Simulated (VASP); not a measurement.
# CsCl: stress against strain

CsCl (CsCl type, Pm-3m, 33.785 Å³/atom and stress up to 0.02 GPa in the relaxed cell, cube axes along x, y and z) under an equal strain ε along x and y, with z held. PBEsol in VASP (plane waves, PAW), 480 eV, 8×8×8 Γ-centred mesh, Gaussian smearing 0.05 eV; ions are relaxed, or left where forces stay under 0.02 eV/Å, within the symmetry of each cell. Stress is positive for a compressed cell.

Here s stands for strain and y for stress xx.

| strain (%) | stress xx (GPa) |
|---|---|
| -1.50 | 0.73 |
| -1.00 | 0.47 |
| -0.50 | 0.22 |
| 0.00 | -0.02 |
| 0.50 | -0.25 |
| 1.00 | -0.47 |
| 1.50 | -0.67 |
| 3.00 | ? |

Problem. Using a straight line, estimate the missing y at s = 3.00 from the other rows, showing the fit.

Solution. Means: s 0, y 0.001. About the means, the sum of products is -3.2750 and the sum of squares of s is 7.0000; the slope is their ratio. Least squares gives y = 0.001 - 0.4679·s. Residuals (row less fit): 0.027, 0.001, -0.015, -0.021, -0.017, -0.003, 0.031; standard error 0.023 (degrees of freedom: 5). The slope gives the elastic constants C11 + C12 = 46.8 ± 0.9 GPa (± standard error of the fit, which holds the terms cut off). At the withheld row, y = 0.001 - 0.4679 × 3.0 = -1.403 GPa. The calculation gives -1.23 GPa, 0.173 GPa above the prediction (8.8 % of the range of y in the table). The row lies outside the fitted rows, so this is an extrapolation. From the scatter of the fitted rows alone, a prediction at this place has a standard error of 0.036 GPa, so the miss is 4.8 times that.

A polynomial of degree 2 through the 12 other runs of the series gives -1.22 there, so most of the miss is curvature that the fit leaves out. Rows are the converged runs of the series near zero and its far end, less any whose ions stayed unrelaxed beside relaxed ones; series whose fitted rows scatter by over a few per cent of the range, as at a crossing or softening among them, aren't shown in this form. Most that stay on the fit to the last digits aren't either.
